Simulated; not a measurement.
Cost and result by functional for the adsorption energy of NH3 on monolayer 1H MoS2, one in a 3x3 cell, started above a Mo atom that lies 1.6 Å below the top S layer, in the program (plane waves, PAW). Single points on the PBE structure, on one kind of machine; costs are rough ratios of the slab run's core time (references not counted) to the cheapest single point. r2SCAN's cost holds its higher cutoff (500 against 420 eV). Differences are taken against HSE06 for comparison alone: no measured value is at hand, so the table doesn't rank accuracy. All the functionals ran on the same 2x2x1 k-mesh.

Host crystal: monolayer 1H MoS2, with a band gap (PBE, scalar-relativistic without spin-orbit coupling).

Slab: 31 atoms; k 2x2x1, smearing 0.01 eV, dipole-corrected; 1 atoms held, the rest relaxed; no symmetry held; no spin, no spin-orbit, no U, no dispersion correction. At the end no host atom lies within bonding distance: the molecule is physisorbed. None of these functionals holds long-range dispersion, which matters most in such binding, so the true binding is likely stronger than in any row. In PBE it is, or lies within 0.03 eV of, the lowest of the starts that converged. These notes are the PBE run's. Adsorption energies are against NH3(g). A negative adsorption energy means that the adsorbate is more stable on the surface than in its reference.

```csv
functional,relative cost,adsorption energy (eV),less HSE06 (eV)
RPBE,1,0.02,0.04
r2SCAN,2,-0.05,-0.03
HSE06,40,-0.02,0.00
PBE (the relaxed run's value),–,-0.03,-0.01
```

The values span 0.07 eV, while the single points' costs differ by a factor of roughly 40. Differences are of unrounded values.

The program is a quantum-chemistry and plane-wave code.
